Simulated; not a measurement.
The parent structure is BeTe in the zinc blende structure (space group F-43m, No. 216; a = 5.664 Å). Axes: x, y, z lie along the cube axes.

Levels (PAW): PBE (420 eV, spin-orbit coupling left out); PBE+SOC (420 eV, with spin-orbit coupling).

Its gap is 2.03 eV with PBE and 1.74 eV with PBE+SOC.

Now apply this change: uniaxial strain ε_zz = +5.20 %, all other strain components held at zero, atoms relaxed at fixed cell.

With PBE the gap becomes 1.95 eV.

### Question
If the PBE+SOC correction stayed the same, what would the PBE+SOC gap be, and what does the PBE+SOC run give?

### Answer
A rigid correction of -0.29 eV gives 1.66 eV. The PBE+SOC run gives 1.66 eV, so the two effects roughly add.

Single points use the geometry relaxed with PBE. The spin-orbit shifts are approximate. Spin-orbit coupling, missing from the scalar runs, can matter with Te. No phonon test of stability was made.
